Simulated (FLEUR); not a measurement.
**FLEUR on HoFeSi (P4/nmm, 6 atoms in the cell)**

The first run did not converge. One remedy was tried. Method: DFT, PBEsol, all-electron FLAPW (FLEUR), scalar-relativistic valence.

Input as run:

```xml
<?xml version="1.0" encoding="UTF-8" standalone="no"?>
<fleurInput fleurInputVersion="0.39">
   <comment>
      HoFeSi                                                                                              
   </comment>
   <calculationSetup>
      <cutoffs Kmax="4.1" Gmax="16.4" GmaxXC="16.4" numbands="0"/>
      <scfLoop itmax="60" minDistance="0.00001" maxIterBroyd="15" imix="Anderson" alpha="0.05" precondParam="0.0" spinf="2.0"/>
      <coreElectrons ctail="T" frcor="F" kcrel="0" coretail_lmax="0"/>
      <xcFunctional name="PBEs" relativisticCorrections="F"/>
      <magnetism jspins="2"/>
      <soc l_soc="F" theta="0.0" phi="0.0" spav="F"/>
      <expertModes spex="0" secvar="F"/>
      <geometryOptimization l_f="T" forcealpha="1.0" forcemix="BFGS" epsdisp="0.00001" epsforce="0.00001"/>
      <ldaU l_linMix="F" mixParam="0.05" spinf="1.0"/>
   </calculationSetup>
   <cell>
      <bzIntegration valenceElectrons="82.0" mode="gauss" fermiSmearingEnergy="0.00367493">
         <kPointListSelection listName="default-1"/>
         <!-- k-points included here -->
         <xi:include xmlns:xi="http://www.w3.org/2001/XInclude" href="kpts.xml"> </xi:include>
      </bzIntegration>
      <!-- symmetry operations included here -->
      <xi:include xmlns:xi="http://www.w3.org/2001/XInclude" href="sym.xml"> </xi:include>
      <bulkLattice scale="1.0">
         <bravaisMatrix>
            <row-1>    7.6047492541827957     0.0000000000000000     0.0000000000000000</row-1>
            <row-2>    0.0000000000000000     7.6047492541827957     0.0000000000000000</row-2>
            <row-3>    0.0000000000000000     0.0000000000000000    12.0242517417848163</row-3>
         </bravaisMatrix>
      </bulkLattice>
   </cell>
   <atomSpecies>
      <species name="Holmium (H4.000" element="Ho" atomicNumber="67">
         <mtSphere radius="2.46" gridPoints="867" logIncrement="0.015"/>
         <atomicCutoffs lmax="10" lnonsphr="8"/>
         <electronConfig flipSpins="F">
            <coreConfig>(1s1/2) (2s1/2) (2p1/2) (2p3/2) (3s1/2) (3p1/2) (3p3/2) (4s1/2) (3d3/2) (3d5/2) (4p1/2) (4p3/2) (4d3/2) (4d5/2)</coreConfig>
            <valenceConfig>(5s1/2) (5p1/2) (5p3/2) (6s1/2) (4f5/2) (4f7/2)</valenceConfig>
            <stateOccupation state="(4f5/2)" spinUp="3.0" spinDown="1.7142857142857"/>
            <stateOccupation state="(4f7/2)" spinUp="4.0" spinDown="2.2857142857143"/>
         </electronConfig>
         <energyParameters s="6" p="6" d="5" f="4"/>
         <lo type="SCLO" l="0" n="5" eDeriv="0"/>
         <lo type="SCLO" l="1" n="5" eDeriv="0"/>
      </species>
      <species name="Iron (Fe)" element="Fe" atomicNumber="26">
         <mtSphere radius="2.42" gridPoints="853" logIncrement="0.014"/>
         <atomicCutoffs lmax="10" lnonsphr="8"/>
         <electronConfig flipSpins="F">
            <coreConfig>(1s1/2) (2s1/2) (2p1/2) (2p3/2)</coreConfig>
            <valenceConfig>(3s1/2) (3p1/2) (3p3/2) (4s1/2) (3d3/2) (3d5/2)</valenceConfig>
            <stateOccupation state="(3d3/2)" spinUp="1.2" spinDown="1.2"/>
            <stateOccupation state="(3d5/2)" spinUp="1.8" spinDown="1.8"/>
         </electronConfig>
         <energyParameters s="4" p="4" d="3" f="4"/>
         <lo type="SCLO" l="0" n="3" eDeriv="0"/>
         <lo type="SCLO" l="1" n="3" eDeriv="0"/>
      </species>
      <species name="Silicon (Si)" element="Si" atomicNumber="14">
         <mtSphere radius="1.57" gridPoints="555" logIncrement="0.02"/>
         <atomicCutoffs lmax="6" lnonsphr="4"/>
         <electronConfig flipSpins="F">
            <coreConfig>(1s1/2) (2s1/2) (2p1/2) (2p3/2)</coreConfig>
            <valenceConfig>(3s1/2) (3p1/2) (3p3/2)</valenceConfig>
            <stateOccupation state="(3p1/2)" spinUp="0.3333333333" spinDown="0.3333333333"/>
            <stateOccupation state="(3p3/2)" spinUp="0.6666666667" spinDown="0.6666666667"/>
         </electronConfig>
         <energyParameters s="3" p="3" d="3" f="4"/>
      </species>
   </atomSpecies>
   <atomGroups>
      <atomGroup species="Holmium (H4.000">
         <relPos label="                   1">-1.000/4.000 1.000/4.000 .3111800000</relPos>
         <relPos label="                   2">1.000/4.000 -1.000/4.000 -.3111800000</relPos>
         <force calculate="T" relaxXYZ="TTT"/>
      </atomGroup>
      <atomGroup species="Iron (Fe)">
         <relPos label="                   3">-1.000/4.000 -1.000/4.000 .0000000000</relPos>
         <relPos label="                   4">1.000/4.000 1.000/4.000 .0000000000</relPos>
         <force calculate="T" relaxXYZ="TTT"/>
      </atomGroup>
      <atomGroup species="Silicon (Si)">
         <relPos label="                   5">-1.000/4.000 1.000/4.000 -.1797200000</relPos>
         <relPos label="                   6">1.000/4.000 -1.000/4.000 .1797200000</relPos>
         <force calculate="T" relaxXYZ="TTT"/>
      </atomGroup>
   </atomGroups>
   <output dos="F" band="F" slice="F">
      <checks vchk="F" cdinf="F"/>
      <bandDOS minEnergy="-.5*Htr" maxEnergy="0.5*Htr" sigma="0.015" storeEVData="T"/>
      <vacuumDOS vacdos="F" integ="F" star="F" nstars="0" locx1="0.0" locy1="0.0" locx2="0.0" locy2="0.0" nstm="0" tworkf="0.0"/>
      <unfoldingBand unfoldBand="F" supercellX="1" supercellY="1" supercellZ="1"/>
      <plotting iplot="0" polar="F">
         <plot TwoD="T" vec1="  1.0  0.0  0.0" vec2="  0.0  1.0  0.0" vec3="  0.0  0.0  1.0" zero="  0.0  0.0  0.0" file="plot"/>
      </plotting>
      <chargeDensitySlicing numkpt="0" minEigenval="0.0" maxEigenval="0.0" nnne="0" pallst="F"/>
      <specialOutput eonly="F"/>
      <magneticCircularDichroism mcd="F" energyLo="-10.0" energyUp="0.0"/>
   </output>
  <!-- We include the file relax.xml here to enable relaxations (see documentation) -->
  <xi:include xmlns:xi="http://www.w3.org/2001/XInclude" href="relax.xml"> <xi:fallback/> </xi:include>
</fleurInput>

<!--
Command line when calling inpgen (only for documentation purposes):
inpgen -f inp.txt

Initial (original) inpgen input (only for documentation purposes):
HoFeSi
&input film=f /
4.0242600000 0.0000000000 0.0000000000
0.0000000000 4.0242600000 0.0000000000
0.0000000000 0.0000000000 6.3629600000
1.8897261246
1.0 1.0 1.0

6
67 0.0000000000 0.5000000000 0.3111800000 : 4.00
67 0.5000000000 0.0000000000 0.6888200000 : 4.00
26 0.0000000000 0.0000000000 0.0000000000 : 0.00
26 0.5000000000 0.5000000000 0.0000000000 : 0.00
14 0.0000000000 0.5000000000 0.8202800000 : 0.00
14 0.5000000000 0.0000000000 0.1797200000 : 0.00

&comp jspins=2 /
&exco xctyp='PBEs' /
&kpt div1=5 div2=5 div3=3 /
&end /
-->
```

Log, with long lists cut:

```
 Iteration:     1   Distance:     165.22295070 me/bohr^3
 Iteration:     2   Distance:     116.70813404 me/bohr^3
 Iteration:     3   Distance:      69.24528206 me/bohr^3
 Iteration:     4   Distance:      33.86339452 me/bohr^3
 Iteration:     5   Distance:      33.89924925 me/bohr^3
   [... 51 lines left out ...]
 Iteration:    57   Distance:       0.00638029 me/bohr^3
 Iteration:    58   Distance:       0.01136719 me/bohr^3
 Iteration:    59   Distance:       0.00439842 me/bohr^3
 Iteration:    60   Distance:       0.00357127 me/bohr^3
 Run finished successfully
 Stop message:
   all done

[file out, last iteration]
             iter=     60
[...]
          total density-effective poten   -4.8199314491E+04
          total charge density-energy d   -6.8578447060E+02
 Updated energy parameters for spin:           1
 Updated energy parameters for spin:           2
[...]
 fermi energy and band-weighting factors:
   [... 5 lines left out ...]

[...]
FERMIE:
   [... lines left out ...]
          first approx. to ef    (T=0)  :   0.378528 htr   (energy of the highest occ. eigenvalue)
          total moment                 =     7.86063
 Direct bandgap for spin            1 :    9.9932222377402402E-003  Htr
 Direct bandgap for spin            2 :    3.4005620664467884E-004  Htr
   [... lines left out ...]
     2  0.000000 |  0.000000  0.000000  0.000000  0.000000  0.000000  |  0.000000  0.000000  0.000000  0.000000  0.000000 omm
     3  0.000000 |  0.000000  0.000000  0.000000  0.000000  0.000000  |  0.000000  0.000000  0.000000  0.000000  0.000000 omm
     t o t a l  e n e r g y
          sum of eigenvalues =            -17258.2195198790
          density-effective potential i   -48199.3144905390
          charge density-ex.-corr.energ     -685.7844706023
 ---->    total energy=                   -28371.3382424667 htr
 ---->    (input%tkb*entropy) TS=              0.0000000000 htr
 ---->    free energy=                    -28371.3382424667 htr
      extrapolation for T->0
 ---->    total electron energy=          -28371.3382424667 htr
SPIN-1 FORCE FOR ATOM TYPE=  1  X= -1.901   Y=  1.901   Z=  3.742      FX_SP = 0.000000 FY_SP = 0.000000 FZ_SP =-0.051588
SPIN-2 FORCE FOR ATOM TYPE=  1  X= -1.901   Y=  1.901   Z=  3.742      FX_SP = 0.000000 FY_SP = 0.000000 FZ_SP = 0.058641
SPIN-1
```

Which changes of the SCF settings fix it?

This is not unique; one that fits is Convergence came with: itmax: 60 → 200.

```tsv
change	ending	iterations	energy (eV/atom)	net moment (μB/atom)
itmax: 60 → 200	converged	79	-128670.5739	1.31
```

The starting cell comes from a database of computed structures (which also holds hypothetical and non-ambient phases and stackings), without a prior relaxation at this level. Spin-orbit coupling is off. The Ho moments were started parallel, no other magnetic order was run, and the Ho 4f shell has no U.
